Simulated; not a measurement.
Data:

End structure of the (20-21) surface of hexagonal (lonsdaleite) Si in its 1x1 cell, outermost plane spacing 0.27 Å in the ideal cut:

```yaml
crystal:
  lattice:
    - [3.85150, 0.00000, 0.00000]
    - [-1.92575, 13.15946, 0.00000]
    - [0.00000, 0.00000, 28.50000]
  atoms:
    - { symbol: Si, position: [0.50370, 0.00798, 0.31056] }
    - { symbol: Si, position: [0.86849, 0.73828, 0.28784] }
    - { symbol: Si, position: [0.58992, 0.17971, 0.30518] }
    - { symbol: Si, position: [0.95371, 0.90804, 0.31808] }
    - { symbol: Si, position: [0.74160, 0.48284, 0.35721] }
    - { symbol: Si, position: [0.10703, 0.21384, 0.35021] }
    - { symbol: Si, position: [0.82985, 0.65980, 0.36392] }
    - { symbol: Si, position: [0.19492, 0.38938, 0.37029] }
    - { symbol: Si, position: [0.97209, 0.94443, 0.40103] }
    - { symbol: Si, position: [0.34617, 0.69241, 0.40991] }
    - { symbol: Si, position: [0.05968, 0.11943, 0.42050] }
    - { symbol: Si, position: [0.43261, 0.86535, 0.43264] }
    - { symbol: Si, position: [0.20681, 0.41344, 0.45463] }
    - { symbol: Si, position: [0.57743, 0.15488, 0.46531] }
    - { symbol: Si, position: [0.29394, 0.58788, 0.47723] }
    - { symbol: Si, position: [0.66536, 0.33050, 0.48462] }
    - { symbol: Si, position: [0.44009, 0.88040, 0.51538] }
    - { symbol: Si, position: [0.81151, 0.62303, 0.52277] }
    - { symbol: Si, position: [0.52802, 0.05601, 0.53469] }
    - { symbol: Si, position: [0.89864, 0.79746, 0.54537] }
    - { symbol: Si, position: [0.67283, 0.34555, 0.56735] }
    - { symbol: Si, position: [0.04577, 0.09146, 0.57950] }
    - { symbol: Si, position: [0.75928, 0.51849, 0.59009] }
    - { symbol: Si, position: [0.13336, 0.26647, 0.59897] }
    - { symbol: Si, position: [0.91053, 0.82152, 0.62971] }
    - { symbol: Si, position: [0.27560, 0.55111, 0.63607] }
    - { symbol: Si, position: [0.99842, 0.99706, 0.64979] }
    - { symbol: Si, position: [0.36385, 0.72806, 0.64279] }
    - { symbol: Si, position: [0.15173, 0.30284, 0.68192] }
    - { symbol: Si, position: [0.51552, 0.03116, 0.69483] }
    - { symbol: Si, position: [0.23695, 0.47261, 0.71215] }
    - { symbol: Si, position: [0.60174, 0.20289, 0.68944] }
```

Slab: 32 atoms, 12.2 Å thick at the start; k 7x2x1, smearing 0.025 eV, dipole-corrected; all atoms relaxed; held to the part of the start's symmetry that mesh and held atoms allow; no spin (no spin-polarised run to compare, though such a face may carry moments), no spin-orbit, no U. The slab shows no gap over 0.04 eV on its mesh.

### Question
What work function of the top face does PBE give?

### Answer
4.92 eV

### Question
What surface energy (mean of both faces) does PBE give?

### Answer
92 meV/Å²

### Question
What is the computed ionisation potential (bulk valence edge below the top vacuum level) (PBE)?

### Answer
4.74 eV
